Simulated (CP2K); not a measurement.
Several settings converged on a (110) slab of InP (cut from a parent of space group no. 216; 8 atoms in the cell)

```xyz
8
Lattice="5.8524 0.0000 0.0000 0.0000 4.1383 0.0000 0.0000 0.0000 20.2074" Properties=species:S:1:pos:R:3 pbc="T T T"
In     0.0000     1.0346     9.0691
In     2.9262     3.1037     7.0000
In     0.0000     1.0346    13.2074
In     2.9262     3.1037    11.1383
P      1.4631     1.0346     7.0000
P      4.3893     3.1037     9.0691
P      1.4631     1.0346    11.1383
P      4.3893     3.1037    13.2074
```

Base method: LDA (Pade form), GPW, DZVP-MOLOPT-SR-GTH basis, GTH-PADE potentials (GTH_POTENTIALS) in CP2K.

Base settings: CUTOFF = 500 Ry; REL_CUTOFF = 60 Ry; SMEAR/METHOD = FERMI_DIRAC; ELECTRONIC_TEMPERATURE = 232.09 K; KPOINTS/SCHEME = MONKHORST-PACK 2 3 1; GAMMA_CENTERED = T; XC_FUNCTIONAL = PADE; In/BASIS_SET = DZVP-MOLOPT-SR-GTH-q13; In/POTENTIAL = GTH-PADE-q13; P/BASIS_SET = DZVP-MOLOPT-SR-GTH-q5.

**The vacuum**

The mesh stays at the base's, so the ladder's end is converged at best in this setting alone.

Only quantities that move along the ladder and can be compared are tabulated; forces are left out, as grid noise moves with the cell; the gap is left out on so coarse a mesh.

```tsv
vacuum between outermost atoms (Å)	free energy less the last step's (meV/atom)
3.0	-121.55
4.0	-15.08
5.0	0.62
7.0	0.27
10.0	-0.01
14.0	0.00
20.0	0.00
30.0	0.00
```

Smallest vacuum between outermost atoms (Å) that holds the free energy within 5 meV/atom of the last step, with all finer ones: 5.0; the step before is off by 15 meV/atom.

**The k-point mesh**

Moved along: GAMMA_CENTERED.

Only quantities that move along the ladder and can be compared are tabulated.

| KPOINTS/SCHEME | free energy less the last step's (meV/atom) | largest difference of a force vector from the last step's (eV/Å) |
|---|---|---|
| MONKHORST-PACK 1 2 1 | 141.71 | 0.496 |
| MONKHORST-PACK 2 3 1 | 36.24 | 0.035 |
| MONKHORST-PACK 3 3 1 | 37.28 | 0.067 |
| MONKHORST-PACK 4 5 1 | 3.48 | 0.013 |
| MONKHORST-PACK 5 7 1 | 0.44 | 0.004 |
| MONKHORST-PACK 7 9 1 | 0.10 | 0.001 |
| MONKHORST-PACK 9 13 1 | 0.00 | 0.000 |
| MONKHORST-PACK 11 15 1 | 0.00 | 0.000 |

Coarsest KPOINTS/SCHEME that holds the forces within 0.02 eV/Å of the last step, with all finer ones: MONKHORST-PACK 4 5 1; the step before is off by 0.067 eV/Å.

Coarsest KPOINTS/SCHEME that holds the free energy within 5 meV/atom of the last step, with all finer ones: MONKHORST-PACK 4 5 1; the step before is off by 37 meV/atom.

On the base run: the starting cell has typed, rounded lattice constants, without a prior relaxation at this level. The slab is cut from that crystal, and its faces are unrelaxed. Its lattice was rescaled by up to half a per cent. Spin polarisation is off, though cut faces can carry moments; a gap of a slab can lie between surface states. Values carry the incompleteness of an atom-centred basis. In the base run, forces exceed 1 eV/Å.

Left out of this page: 1 run of the series outside the window shown, repeating another row's setting, or not comparable.
